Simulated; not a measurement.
**TiO2 with two functionals, strain tensor (xx, yy, zz, yz, xz, xy) = (−1.16, −0.36, +2.71, −0.36, −0.92, +0.16) %**

Base system: TiO₂ (space group Pbcn, No. 60; a = 4.5794 Å, b = 5.5747 Å, c = 4.9229 Å; a cell from a computed database, its experimental status unchecked). Axes: x, y, z lie along a, b, c of the conventional cell.

(Cell as relaxed with PBE.)

Levels (PAW, earlier PAW set): PBE (420 eV, scalar-relativistic without spin-orbit coupling); PBEsol (420 eV, no spin-orbit coupling).

Each level relaxes its own structure.

| base | PBE | PBEsol |
|---|---|---|
| volume per atom | 10.47 Å³ | 10.14 Å³ |

Modification: strain tensor (xx, yy, zz, yz, xz, xy) = (−1.16, −0.36, +2.71, −0.36, −0.92, +0.16) %, atoms relaxed at fixed cell.

| quantity | PBE | PBEsol |
|---|---|---|
| shortest interatomic distance | 1.872 Å | 1.868 Å |
| stress (xx, yy, zz, yz, xz, xy; compression positive) | (-0.12, -0.69, -7.15, 0.54, 2.26, -0.14) GPa | (-0.25, -0.69, -7.53, 0.60, 2.30, -0.22) GPa |
| largest internal atomic displacement | 0.035 Å | 0.037 Å |
| energy relative to the base (free energy F) | +7.6 meV/atom | +7.7 meV/atom |

PBE's shortest interatomic distance lies 0.004 Å above PBEsol's (0.2 %). Neither level is exact; PBEsol is the comparison here, not a measurement.

Stability against distortions was not tested. All final runs are without spin polarisation. This is not the structure that TiO2 has at room temperature and ambient pressure.
